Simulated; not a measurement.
A periodic model of amorphous Ge₂₈Se₂₈Al₃: The frame is taken from the quench, at a set temperature of 300 K (mean kinetic temperature of the stretch 304 K), run with the CHGNet potential and a short-range wall. The volume is set by the preparation, not predicted. It is a model cell: composition and starting density were chosen by hand, and all elements were melted together. The stretch lasted under a few ps.

```
Al3Ge28Se28
1.0
   11.43660     0.00000     0.00000
    0.00000    11.43660     0.00000
    0.00000     0.00000    11.43660
Ge Se Al
28 28 3
Direct
  0.27478   0.66269   0.69006
  0.18174   0.22492   0.50347
  0.54901   0.67266   0.49048
  0.08590   0.76807   0.58977
  0.75743   0.96041   0.08992
  0.55913   0.14816   0.36380
  0.62095   0.02127   0.62977
  0.87467   0.86336   0.90259
  0.04117   0.49457   0.17385
  0.50200   0.53018   0.91227
  0.17410   0.01022   0.42804
  0.88402   0.43604   0.97696
  0.20804   0.58047   0.38491
  0.95232   0.02507   0.41855
  0.79077   0.92511   0.54995
  0.05842   0.31857   0.76833
  0.42413   0.17908   0.21061
  0.39788   0.18352   0.91184
  0.25397   0.35363   0.33680
  0.38961   0.42037   0.64914
  0.49918   0.56420   0.24617
  0.93937   0.39036   0.33853
  0.21398   0.63754   0.12510
  0.20544   0.76567   0.93268
  0.76482   0.06767   0.31987
  0.49135   0.78802   0.69542
  0.72524   0.50250   0.12489
  0.28529   0.93043   0.15126
  0.28767   0.21322   0.70356
  0.29212   0.49403   0.85161
  0.62406   0.61516   0.74832
  0.34379   0.45611   0.14892
  0.87467   0.72691   0.61314
  0.07873   0.79494   0.38809
  0.44027   0.35967   0.43726
  0.88441   0.65526   0.19822
  0.59290   0.66875   0.05979
  0.87422   0.24705   0.21682
  0.20783   0.12016   0.22905
  0.07029   0.29981   0.99588
  0.67067   0.81788   0.37916
  0.77982   0.46620   0.44385
  0.98133   0.03434   0.77882
  0.38732   0.72463   0.36421
  0.01212   0.69868   0.92544
  0.24071   0.97534   0.93390
  0.49151   0.98493   0.15945
  0.44618   0.01334   0.49214
  0.74361   0.15672   0.96645
  0.95072   0.23554   0.50894
  0.55667   0.33226   0.87933
  0.96989   0.96299   0.10661
  0.11022   0.52855   0.59763
  0.85548   0.38854   0.76641
  0.55083   0.95003   0.83455
  0.67075   0.22705   0.60936
  0.95151   0.12308   0.97997
  0.79675   0.18162   0.76164
  0.83275   0.66725   0.42081
```

Level of theory: PBE-D3(BJ), scalar-relativistic without spin-orbit coupling, PAW (unnamed code default set, large-core Se) (plane waves to 420 eV). Sampling: one k-point at (1/4, 1/4, 1/4); Fermi-Dirac width 0.05 eV; collinear spin, started from a total moment of 1 μB (the moments died out). One k-point is coarse where levels lie close to the Fermi energy, as here: forces can move by some tenths of an eV/Å on a denser mesh.

What static pressure (without the ions' kinetic part) does the frame have on this sampling and cutoff?

0.89 GPa

Give the DFT forces beside those of the CHGNet potential, and the mean absolute difference of the components.


```
atom     Fx     Fy     Fz  Fx CHGNet  Fy CHGNet  Fz CHGNet
----  -----  -----  -----  ---------  ---------  ---------
Ge1    0.26  -0.33   1.07      -0.09      -0.36       0.16
Ge2   -0.48  -0.20   0.80      -0.40      -0.27       0.04
Ge3    0.58  -0.44   0.66       0.24      -0.13       0.31
Ge4   -0.05   0.08   1.32       0.40      -0.25       0.84
Ge5   -1.04  -0.10   0.54      -0.20       0.22       0.17
Ge6    0.01  -0.01   1.65       0.42      -0.06       0.57
Ge7   -1.85   0.25   0.72      -0.45       0.04       0.46
Ge8   -0.03  -0.14   0.04       0.12       0.36      -0.10
Ge9   -0.24   0.72  -0.22       0.02       0.52       0.08
Ge10  -0.15   0.54  -0.66       0.00       0.22      -0.67
Ge11   0.78   0.05  -0.20       0.16       0.13       0.33
Ge12   0.67  -0.05  -0.17       0.27      -0.05       0.06
Ge13  -0.35   0.16  -0.01      -0.30      -0.07       0.23
Ge14  -0.21   0.49   0.44      -0.24       0.08       0.43
Ge15   1.04  -0.71  -0.67       0.13       0.00      -0.52
Ge16   1.16  -0.37  -0.32       0.42      -0.11      -0.02
Ge17  -0.87   0.68  -1.77      -0.23       0.34      -0.55
Ge18  -0.08  -0.07  -0.06      -0.03      -0.31       0.10
Ge19   0.06   0.46  -0.11      -0.39       0.28       0.10
Ge20   0.17  -0.61   0.44      -0.13      -0.30       0.26
Ge21   0.77  -0.06   0.45       0.41       0.07       0.09
Ge22   0.70  -0.01   1.32       0.54       0.46       0.67
Ge23   0.25  -0.21   0.50      -0.20      -0.12       0.16
Ge24   1.38   0.01  -1.22       0.68       0.01       0.06
Ge25  -0.02   0.36  -1.46       0.10       0.15      -0.34
Ge26   0.17  -0.59   0.46       0.08      -0.10       0.27
Ge27  -0.10   0.07   0.97       0.05       0.37       0.13
Ge28  -0.36  -0.73  -0.41      -0.14      -0.33      -0.19
Se29   0.31   0.36  -0.20       0.00       0.39      -0.31
Se30  -0.12   0.90   0.18       0.11       0.52      -0.07
Se31  -0.83   0.09   0.57      -0.61       0.21       0.12
Se32  -0.39   0.29  -0.80      -0.12      -0.09      -0.41
Se33  -0.39   0.18   1.07      -0.19       0.05       0.78
Se34  -0.11  -0.51  -1.44       0.01      -0.08      -1.00
Se35   0.53  -0.05  -0.09       0.44      -0.03       0.09
Se36  -0.22  -0.07   0.45      -0.17      -0.29       0.28
Se37  -0.43   0.29  -0.13      -0.27      -0.14       0.16
Se38  -1.07  -1.10  -1.01      -0.65      -1.00      -0.56
Se39  -0.35  -0.02   0.45      -0.30       0.19      -0.11
Se40   0.05  -0.39  -0.43       0.14       0.04      -0.07
Se41   1.25   0.05   0.29       0.68      -0.19       0.23
Se42  -0.80   0.65   0.41      -0.43       0.42       0.10
Se43  -0.83   1.06  -0.22      -0.94       0.49       0.21
Se44  -1.11  -0.04  -0.68      -0.39      -0.01      -0.25
Se45  -1.26  -0.69  -0.46      -0.44      -0.38      -0.35
Se46  -0.34  -0.08   0.45       0.22       0.18       0.08
Se47   0.46  -0.48  -0.40       0.34      -0.31      -0.18
Se48   0.56   0.22  -0.01       0.10       0.09       0.18
Se49   0.06   0.02   0.29      -0.12      -0.13       0.22
Se50   1.13  -0.15   0.50       0.80      -0.19       0.03
Se51   0.03  -0.16  -0.13      -0.04       0.04       0.09
Se52   1.02  -0.33   0.06       0.14      -0.53       0.15
Se53   0.19   0.20  -0.61       0.39       0.53      -0.21
Se54  -0.72   0.76   0.16      -0.02       0.50       0.00
Se55   0.39   0.52  -0.90       0.03      -0.08      -0.82
Se56  -0.38  -0.43  -0.16      -0.58      -0.47      -0.24
Al57   0.58   0.30  -0.19      -0.01       0.22      -0.60
Al58   0.93  -0.53   0.47       0.99      -0.85       0.49
Al59  -0.29  -0.11  -1.58      -0.34       0.10      -1.15
```
(forces in eV/Å)
Mean absolute difference 0.318 eV/Å against an r.m.s. DFT component of 0.62 eV/Å.
